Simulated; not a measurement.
An input (PBE (PAW; 420 eV plane waves; scalar-relativistic without spin-orbit coupling)):

Input:
```yaml
crystal:
  lattice:
    - [2.7194799398, 0, 0]
    - [0, 2.8242599853, 0]
    - [0, 0, 4.0707913476]
  atoms:
    - { symbol: Al, position: [0.5, 0.5, 0.5] }
    - { symbol: Ti, position: [0, 0, 0] }
basis: { ecutwfc: 420, ecutrho_ratio: 4, xc_grid: 2, fft_grid_basis: typed }
kpoints: { mp_grid: { grid: [16, 16, 12] } }
hamiltonian:
  xc: pbe
  dispersion: none
  pseudopotentials: { kind: paw }
scf: { occupations: { method: fermi_dirac, width: 0.05 }, convergence: { dr2_threshold: 0.0000000002 } }
relax: { f_tol: 0.005, max_steps: 50 }
output: { forces: true, stress: true }
checkpoint: { write: state.ck, write_every: 1000 }
```

Question: Which symmetry and how many k-points will the program report, and about how many plane waves at Γ?

Answer: Space group Pmmm (ITA 47) with 8 operations, k-points 567 of 3072, and 625 plane waves at Γ.

Question: And the final pressure?

Answer: 4.71 GPa (compression positive).

The cells carry an imposed strain or load. Stability against distortions was not tested. All final runs are without spin polarisation. The cell was made from TiAl (space group P4/mmm, No. 123) by this change: uniaxial strain ε_xx = −3.71 %.
